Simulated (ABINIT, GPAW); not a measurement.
An ABINIT input for a self-consistent single point of MoTe2 (P1, 6 atoms in the cell) (DFT, PBEsol, plane waves, PAW (JTH v2.0 PBE PAW, files made for PBE)):

```
# MoTe2, JTH v2.0 PBE PAW
pp_dirpath "./"
pseudos "Te.GGA_PBE-JTH.xml, Mo.GGA_PBE-JTH.xml"
acell 6.6518352692 6.6518352692 26.3805766998
rprim
         0.5000000518   -0.8660253739    0.0000000000
         0.5000000518    0.8660253739    0.0000000000
         0.0000000000    0.0000000000    1.0000000000
natom 6
ntypat 2
znucl 52 42
typat 1 1 1 1 2 2
xred
         0.3173130000    0.6642960000    0.8768910000
         0.6649240000    0.3308850000    0.3800250000
         0.6716240000    0.3312160000    0.1208990000
         0.3480640000    0.6798660000    0.6219040000
         0.3260740000    0.6717410000    0.2500740000
         0.6720000000    0.3219960000    0.7502070000
ecut 40 Ry
pawecutdg 80 Ry
pawxcdev 0
ixc -116133
occopt 3
tsmear 0.00183747
nband 34
kptopt 1
ngkpt 5 5 1
nshiftk 1
shiftk 0 0 0
nstep 100
tolvrs 1.0e-12
prtwf 0
prtden 0
enunit 2
```

Task: Translate this input to GPAW.

Result: This is the input that was run; spellings and numerical settings could be chosen otherwise.

```python
from ase import Atoms
from ase.units import GPa
from gpaw import GPAW, PW, FermiDirac

atoms = Atoms(['Te', 'Te', 'Te', 'Te', 'Mo', 'Mo'],
              cell=[[1.760000, -3.048409, 0.000000],
                    [1.760000, 3.048409, 0.000000],
                    [0.000000, 0.000000, 13.960000]],
              scaled_positions=[[0.317313, 0.664296, 0.876891],
                                [0.664924, 0.330885, 0.380025],
                                [0.671624, 0.331216, 0.120899],
                                [0.348064, 0.679866, 0.621904],
                                [0.326074, 0.671741, 0.250074],
                                [0.672000, 0.321996, 0.750207]],
              pbc=True)

calc = GPAW(mode=PW(550),
            xc='PBEsol',
            kpts=(5, 5, 1),
            occupations=FermiDirac(0.05),
            nbands=-6,
            convergence={'density': 1e-05, 'bands': -4},
            symmetry={'symmorphic': False, 'tolerance': 0.0005},
            maxiter=100,
            txt='-')

atoms.calc = calc

energy = atoms.get_potential_energy()
print('Energy (eV):', round(energy, 6))
forces = atoms.get_forces()
print('Forces (eV/Ang):')
print(forces.round(5))
stress = atoms.get_stress()
print('Stress (GPa, Voigt):', (stress / GPa).round(4))
```

Basis settings and potentials, where a program has them, do not carry over. This input uses DFT PBEsol, plane waves, GPAW PAW datasets PBEsol (made by gpaw-setup).

The starting cell has typed, rounded lattice constants, without a prior relaxation at this level. Its atoms were displaced at random from the sites of space group no. 194.
